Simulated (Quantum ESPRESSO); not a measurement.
**Converging the SCF threshold: ScCuS2 (P3m1, 4 atoms in the cell)**

```yaml
crystal:
  lattice:
    - [3.74915, 0.00000, 0.00000]
    - [-1.87458, 3.24686, 0.00000]
    - [0.00000, 0.00000, 6.01304]
  atoms:
    - { symbol: Sc, position: [0.00000, 0.00000, 0.01065] }
    - { symbol: Cu, position: [0.33333, 0.66667, 0.40052] }
    - { symbol: S, position: [0.66667, 0.33333, 0.26227] }
    - { symbol: S, position: [0.33333, 0.66667, 0.77766] }
```

Method of the run: LDA (PZ), PSlibrary PAW (LDA) pseudopotentials (plane waves; Quantum ESPRESSO 7.5).

Base settings: ecutwfc = 55 Ry; ecutrho = 440 Ry; occupations = smearing; smearing = fermi-dirac; degauss = 0.00147 Ry; K_POINTS = automatic 3 3 2 0 0 0; conv_thr = 1e-10 Ry; mixing_beta = 0.7.

The mesh stays at the base's, so the ladder's end is converged at best in this setting alone.

Only quantities that move along the ladder and can be compared are tabulated; the gap is left out on so coarse a mesh.

The count of work is k-points × plane waves × bands × iterations; it is no time. 

The starting cell comes from a database of computed structures (which also holds hypothetical and non-ambient phases and stackings), without a prior relaxation at this level. Its lattice was rescaled by up to half a per cent. One atom was moved a little off its site on purpose. In the base run, with a pressure of about -7 GPa the cell is away from its equilibrium volume at this level.

```tsv
conv_thr	free energy less the last step's (meV/atom)	largest difference of a force vector from the last step's (eV/Å)	count of work / last
0.0073 Ry	4.50	0.230	0.25
0.00073 Ry	0.73	0.568	0.30
7.3e-05 Ry	0.11	0.106	0.35
7.3e-06 Ry	0.01	0.022	0.45
7.3e-07 Ry	0.00	0.004	0.50
7.3e-08 Ry	0.00	0.002	0.55
7.3e-09 Ry	0.00	0.001	0.60
7.3e-10 Ry	0.00	0.000	0.70
1e-10 Ry	0.00	0.000	0.85
7.3e-12 Ry	0.00	0.000	0.85
7.3e-14 Ry	0.00	0.000	1.0
```

Coarsest conv_thr that holds the forces within 0.02 eV/Å of the last step, with all finer ones: 7.3e-07 Ry; the step before is off by 0.022 eV/Å.

Coarsest conv_thr that holds the free energy within 1 meV/atom of the last step, with all finer ones: 0.00073 Ry, at 0.30 of the last step's count of work; the step before is off by 4.5 meV/atom.
